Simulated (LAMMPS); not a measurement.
Molecular dynamics of a symmetric tilt boundary about [001] in Si (diamond structure), boundary plane (410).

Model: classical MD, pair style tersoff, file SiC_1994.tersoff, run in LAMMPS.

Σ17, energy 0.88 J/m² at 0 K; heated in steps, 60 ps sampled at each, free outer surfaces; the grains kept their order at every step. Tersoff's potential melts silicon far above the measured melting point, so all these steps lie well below the model's own melting and don't test premelting.

```json
[
 {"T (K)": "844", "disordered width (Å)": "3.8", "disordered share in the grains": "0.00"},
 {"T (K)": "1181", "disordered width (Å)": "3.9", "disordered share in the grains": "0.00"},
 {"T (K)": "1350", "disordered width (Å)": "4.0", "disordered share in the grains": "0.00"},
 {"T (K)": "1518", "disordered width (Å)": "(withheld)", "disordered share in the grains": "0.00"},
 {"T (K)": "1636", "disordered width (Å)": "(withheld)", "disordered share in the grains": "0.01"}
]
```

Problem. Fill in the missing entries.

Solution. 
- 1636, disordered width (Å): 4.2
- 1518, disordered width (Å): 4.2
